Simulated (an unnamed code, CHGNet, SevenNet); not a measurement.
Lattice constant a of SrO2 (I4/mmm, No. 139; cell taken from a computed entry) at several levels of theory

No measured value is used here.

```
level (code)           value (Å)
---------------------  ---------
CHGNet 0.3.0               3.576
CHGNet-r²SCAN              3.557
SevenNet-l3i5              3.579
LDA (unnamed code)                   ?
PBE-D3(BJ) (unnamed code)            ?
r²SCAN+rVV10 (unnamed code)      3.524
```

Task: What belongs in the gaps?

Result: 
- LDA (unnamed code), value (Å): 3.475
- PBE-D3(BJ) (unnamed code), value (Å): 3.540

CHGNet 0.3.0, CHGNet-r²SCAN, SevenNet-l3i5, PBE-D3(BJ): the relaxation could not lower the start's symmetry, so the cell can be a saddle point above a distorted one. Cutoffs differ between the levels. The unnamed code's density-functional and Hartree–Fock values are scalar-relativistic unless marked +SOC, with PAW data made under PBE.

Machine-learned potentials (CHGNet 0.3.0, CHGNet-r²SCAN, SevenNet-l3i5) are trained on DFT data: a solid inside that data is no test of them.
